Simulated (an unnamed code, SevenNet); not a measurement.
For ZrGe2 (model structure, started from the AlB2 type, P6/mmm, No. 191, 3 atoms in the cell), the machine-learned potential SevenNet-0 (trained on PBE and PBE+U data) gives:

```
Quantity                          Value
------------------------------  -------
equilibrium lattice constant a  4.401 Å
c axis length                   3.417 Å
```

Question: What does PBEsol (unnamed code, plane waves, PAW) give for the same quantities?

Answer: 
- lattice constant a: 4.321 Å (drops by 1.8 %)
- lattice parameter c: 3.439 Å (increases by 0.6 %)

Changes are worked out from the printed values.

Unless a cell is named, each level is at its own relaxed cell (SevenNet-0 19.10, PBEsol 18.54 Å³/atom).

Caveats: the cell moved over 20 % in volume from its start (SevenNet-0). The unnamed code's density-functional and Hartree–Fock values are scalar-relativistic unless marked +SOC, with PAW data made under PBE.

A model structure was made by putting elements into a prototype or built by hand; it is no filed structure, need not be a known phase, and can be a saddle point held by its symmetry.
